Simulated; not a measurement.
Starting geometry of a relaxation of a model of amorphous In$_{15}$Ga$_{9}$Sn$_{9}$O$_{54}$, as a machine-learned potential (CHGNet) left it. It is a model cell: composition and starting density were chosen by hand, and all elements were melted together.

```xyz
87
Lattice="10.4629 0.0000 0.0000 0.0000 10.4629 0.0000 0.0000 0.0000 10.4629" Properties=species:S:1:pos:R:3 pbc="T T T"
In     4.5576     8.8074     6.2044
In     0.7662     9.1601     2.1332
In     6.3193     1.4621     6.5877
In     6.6202     0.2185    10.1548
In     0.9861     8.6942     5.7989
In     8.8077     7.5431     4.0430
In     8.7240     2.0949     1.3312
In     4.6859     3.3973     4.3525
In     2.8650     6.2461     7.9176
In     8.1328     4.1060     8.9566
In     3.1560     0.5493     4.2205
In     9.3733     1.2753     7.9880
In     6.2280     5.6849     6.5470
In     3.0172     5.1148     0.9346
In     9.0305     0.8004     4.2767
Ga     3.4741     9.0469    10.1369
Ga     1.3919     3.5774     8.4803
Ga     7.4437     8.6900     7.9388
Ga     0.0176     5.1509     2.6163
Ga     5.9832     3.6542     0.9714
Ga     4.7745     3.6143     8.7198
Ga     5.7443     6.6783     9.8779
Ga     1.4190     3.6715     5.4276
Ga     4.0571     1.2858     1.3001
Sn     3.0565     6.5637     3.9945
Sn     3.0257     1.0355     7.4740
Sn     1.2938     2.1733     2.2212
Sn     0.5870     9.0709     9.2116
Sn     8.6563     7.2395     0.1589
Sn     6.1325    10.1155     3.2304
Sn     6.0896     6.3182     2.9219
Sn     8.4357     3.8824     4.9807
Sn     9.9758     6.2507     7.5531
O      7.2992     0.3126     1.7784
O     10.2427     0.8099     2.2599
O     10.3777     4.4482     4.4165
O      6.4321     3.6239     5.5353
O      0.1006    10.0810     7.5100
O      1.0998     4.9300     7.0442
O     10.0834     3.0655     8.8550
O      3.2068     2.5998     8.8109
O      5.0733     6.3108     4.7032
O      2.9810     2.9589     1.4377
O      1.6372     2.1506     4.1945
O      4.8210    10.4448     7.5862
O      8.5182     1.1164     9.9693
O      8.4841     4.9707     6.8084
O      5.5923     4.2858     2.6490
O      7.0448     0.2411     4.9256
O      9.0807     7.9477     8.4525
O      7.7426     3.7883     0.5555
O      9.7647     8.9560     0.4008
O      7.7585     5.6798     4.0757
O      2.0669     5.0273     9.5364
O      4.1619     6.6853     2.1907
O      6.9672     8.1926     3.2253
O      4.6974    10.0121     0.6401
O      1.7798     5.6473     2.5169
O      2.9475     7.3613     6.0135
O      4.2314     1.8498     5.7856
O      8.8832     2.0891     6.0365
O      1.1530     7.5301     8.0101
O      9.9348     9.3819     4.1340
O      4.1572     7.4948     9.2981
O      2.4263     0.3909     2.0980
O      5.3958     2.0536     0.2400
O      9.5501     5.7129     9.5767
O      7.4962     0.0777     7.8418
O      4.9045     4.7997    10.3078
O      6.8864     6.4709     0.9661
O      1.5045     2.3705     6.8815
O      4.5206     9.3315     4.1438
O      9.6204     6.7641     2.0962
O      6.4337     7.8787     6.6254
O      6.8997     8.4695     9.7778
O      2.5226    10.1111     6.0209
O      4.4251     4.9219     7.4220
O      4.8454     1.4206     3.0764
O      1.8478     8.4362     0.3786
O      0.0015     3.5856     1.5928
O      6.8585     5.8990     8.6338
O      2.4044    10.2000     9.0343
O      1.8135     8.2065     3.7571
O      8.3170     2.5821     3.3980
O      6.4306     2.8837     8.2631
O      2.9455     4.5817     4.7457
O      9.9651     7.2156     5.7646
```

Computed with PBE, scalar-relativistic without spin-orbit coupling (plane waves to 420 eV, PAW). Sampling: the zone centre alone; Fermi-Dirac width 0.02 eV; no spin polarisation. The cell may change its volume, not its shape.

Bonds are counted up to In-In 3.12 Å, In-Ga 2.90 Å, In-Sn 3.09 Å, In-O 2.64 Å, Ga-Ga 2.68 Å, Ga-Sn 2.87 Å, Ga-O 2.34 Å, Sn-Sn 3.06 Å, Sn-O 2.58 Å, O-O 1.58 Å. Two cations that share two anions don't count as bonded, nor two that share one unless they lie closer than In-In 3.04 Å, In-Ga 2.82 Å, In-Sn 3.01 Å, Ga-Ga 2.61 Å, Ga-Sn 2.79 Å, Sn-Sn 2.97 Å.

Q: What does the relaxation do?

A: The energy falls by 3 meV/atom in 8 steps, and the largest force component goes from 0.34 to 0.020 eV/Å. The run converged. The volume changes by +0.3 %, to 1148.6 Å³ (the energy change holds a step of up to some meV/atom where a fresh plane-wave basis is taken at the new cell). Stress components of up to 2.1 GPa stay. Mean coordination at one set of cut-offs (metal atoms count anions alone where O, N, F or Cl are present): In 5.67 to 5.67, Ga 4.44 to 4.44, Sn 5.78 to 5.78, O 3.28 to 3.28.

Q: How do the atoms move (Å, apart from the cell's own change and a common shift)?

A: 
```json
[
 {"atom": "O73", "dx": "-0.07", "dy": "-0.07", "dz": "0.03"},
 {"atom": "O38", "dx": "0.01", "dy": "0.06", "dz": "0.07"},
 {"atom": "In4", "dx": "0.06", "dy": "-0.02", "dz": "0.07"},
 {"atom": "O45", "dx": "-0.05", "dy": "-0.02", "dz": "-0.07"},
 {"atom": "In8", "dx": "0.03", "dy": "0.07", "dz": "0.03"},
 {"atom": "O42", "dx": "-0.02", "dy": "-0.08", "dz": "-0.01"},
 {"atom": "O34", "dx": "0.05", "dy": "-0.03", "dz": "0.06"},
 {"atom": "O53", "dx": "-0.02", "dy": "0.03", "dz": "0.07"},
 {"atom": "O66", "dx": "0.07", "dy": "0.01", "dz": "0.03"},
 {"atom": "O76", "dx": "-0.05", "dy": "0.03", "dz": "-0.05"},
 {"atom": "O35", "dx": "0.03", "dy": "-0.01", "dz": "-0.07"},
 {"atom": "O57", "dx": "0.00", "dy": "0.05", "dz": "-0.05"},
 {"atom": "O83", "dx": "-0.03", "dy": "-0.06", "dz": "-0.01"},
 {"atom": "O41", "dx": "0.04", "dy": "-0.05", "dz": "0.00"},
 {"atom": "O50", "dx": "-0.03", "dy": "0.01", "dz": "-0.06"},
 {"atom": "In2", "dx": "0.04", "dy": "0.05", "dz": "0.00"},
 {"atom": "O44", "dx": "-0.04", "dy": "-0.03", "dz": "0.03"},
 {"atom": "O43", "dx": "-0.01", "dy": "-0.04", "dz": "-0.05"},
 {"atom": "O52", "dx": "0.00", "dy": "-0.06", "dz": "0.01"},
 {"atom": "O51", "dx": "0.04", "dy": "0.03", "dz": "0.02"},
 {"atom": "O68", "dx": "-0.05", "dy": "0.01", "dz": "0.02"},
 {"atom": "O65", "dx": "0.02", "dy": "0.01", "dz": "0.05"},
 {"atom": "In11", "dx": "0.03", "dy": "0.04", "dz": "0.00"},
 {"atom": "O39", "dx": "-0.02", "dy": "0.04", "dz": "-0.01"},
 {"atom": "O54", "dx": "0.03", "dy": "-0.03", "dz": "-0.03"},
 {"atom": "O80", "dx": "0.02", "dy": "-0.03", "dz": "-0.03"},
 {"atom": "O58", "dx": "0.01", "dy": "-0.03", "dz": "-0.04"},
 {"atom": "O81", "dx": "-0.03", "dy": "-0.04", "dz": "0.01"},
 {"atom": "O74", "dx": "-0.04", "dy": "-0.02", "dz": "0.02"},
 {"atom": "In3", "dx": "-0.04", "dy": "-0.02", "dz": "0.01"},
 {"atom": "Ga19", "dx": "0.00", "dy": "-0.03", "dz": "-0.04"},
 {"atom": "Sn25", "dx": "-0.01", "dy": "-0.02", "dz": "-0.04"},
 {"atom": "O71", "dx": "0.00", "dy": "0.04", "dz": "0.02"},
 {"atom": "In14", "dx": "0.01", "dy": "-0.04", "dz": "-0.02"},
 {"atom": "O37", "dx": "0.03", "dy": "0.01", "dz": "0.03"},
 {"atom": "Ga20", "dx": "0.03", "dy": "0.03", "dz": "0.00"},
 {"atom": "O55", "dx": "0.01", "dy": "-0.04", "dz": "-0.02"},
 {"atom": "O61", "dx": "0.04", "dy": "0.00", "dz": "0.00"},
 {"atom": "Ga17", "dx": "-0.03", "dy": "0.02", "dz": "-0.02"},
 {"atom": "O46", "dx": "0.04", "dy": "0.00", "dz": "0.02"},
 {"atom": "Sn30", "dx": "0.01", "dy": "0.01", "dz": "0.04"},
 {"atom": "O47", "dx": "0.02", "dy": "-0.01", "dz": "0.03"},
 {"atom": "In9", "dx": "-0.02", "dy": "-0.02", "dz": "-0.03"},
 {"atom": "In12", "dx": "-0.04", "dy": "0.00", "dz": "0.01"},
 {"atom": "Sn26", "dx": "-0.04", "dy": "0.00", "dz": "-0.02"},
 {"atom": "O86", "dx": "-0.03", "dy": "-0.01", "dz": "-0.02"},
 {"atom": "In1", "dx": "0.00", "dy": "-0.02", "dz": "-0.03"},
 {"atom": "O60", "dx": "0.00", "dy": "0.03", "dz": "-0.02"},
 {"atom": "Sn29", "dx": "-0.03", "dy": "-0.02", "dz": "0.01"},
 {"atom": "O63", "dx": "0.02", "dy": "0.03", "dz": "-0.01"},
 {"atom": "Ga24", "dx": "0.02", "dy": "0.03", "dz": "-0.01"},
 {"atom": "O70", "dx": "-0.04", "dy": "0.00", "dz": "0.00"},
 {"atom": "In6", "dx": "0.02", "dy": "0.02", "dz": "-0.02"},
 {"atom": "In15", "dx": "0.02", "dy": "0.02", "dz": "0.03"},
 {"atom": "Sn33", "dx": "-0.02", "dy": "0.03", "dz": "-0.01"},
 {"atom": "Sn27", "dx": "0.01", "dy": "0.00", "dz": "0.03"},
 {"atom": "O79", "dx": "0.00", "dy": "0.03", "dz": "0.01"},
 {"atom": "Ga18", "dx": "-0.03", "dy": "0.01", "dz": "0.00"},
 {"atom": "In5", "dx": "0.02", "dy": "-0.01", "dz": "-0.02"},
 {"atom": "O87", "dx": "0.02", "dy": "0.01", "dz": "-0.02"},
 {"atom": "O49", "dx": "0.02", "dy": "0.01", "dz": "0.02"},
 {"atom": "In10", "dx": "0.01", "dy": "0.01", "dz": "0.03"},
 {"atom": "O59", "dx": "0.03", "dy": "0.00", "dz": "0.00"},
 {"atom": "O64", "dx": "-0.02", "dy": "-0.01", "dz": "0.00"},
 {"atom": "In7", "dx": "0.01", "dy": "0.00", "dz": "0.02"},
 {"atom": "O75", "dx": "-0.02", "dy": "0.00", "dz": "0.00"},
 {"atom": "O77", "dx": "-0.01", "dy": "0.01", "dz": "-0.02"},
 {"atom": "O82", "dx": "-0.01", "dy": "0.00", "dz": "-0.02"},
 {"atom": "O85", "dx": "-0.01", "dy": "-0.01", "dz": "-0.02"},
 {"atom": "O84", "dx": "0.01", "dy": "0.00", "dz": "0.02"},
 {"atom": "Ga23", "dx": "-0.02", "dy": "0.01", "dz": "0.00"},
 {"atom": "O69", "dx": "0.00", "dy": "-0.02", "dz": "0.00"},
 {"atom": "O36", "dx": "-0.02", "dy": "0.00", "dz": "-0.01"},
 {"atom": "Sn31", "dx": "0.01", "dy": "0.01", "dz": "0.01"},
 {"atom": "O62", "dx": "0.00", "dy": "0.02", "dz": "0.00"},
 {"atom": "O72", "dx": "-0.01", "dy": "0.01", "dz": "-0.01"},
 {"atom": "O48", "dx": "0.01", "dy": "0.01", "dz": "0.00"},
 {"atom": "Ga22", "dx": "-0.02", "dy": "0.00", "dz": "-0.01"},
 {"atom": "In13", "dx": "0.01", "dy": "-0.01", "dz": "0.00"},
 {"atom": "O40", "dx": "-0.01", "dy": "-0.01", "dz": "0.01"},
 {"atom": "Sn28", "dx": "0.00", "dy": "-0.01", "dz": "0.01"},
 {"atom": "Ga21", "dx": "0.00", "dy": "0.01", "dz": "-0.01"},
 {"atom": "Ga16", "dx": "-0.01", "dy": "0.01", "dz": "-0.01"},
 {"atom": "O67", "dx": "0.00", "dy": "0.01", "dz": "0.00"},
 {"atom": "O78", "dx": "0.01", "dy": "0.01", "dz": "0.00"},
 {"atom": "Sn32", "dx": "0.00", "dy": "0.01", "dz": "0.01"},
 {"atom": "O56", "dx": "0.00", "dy": "0.01", "dz": "0.00"}
]
```
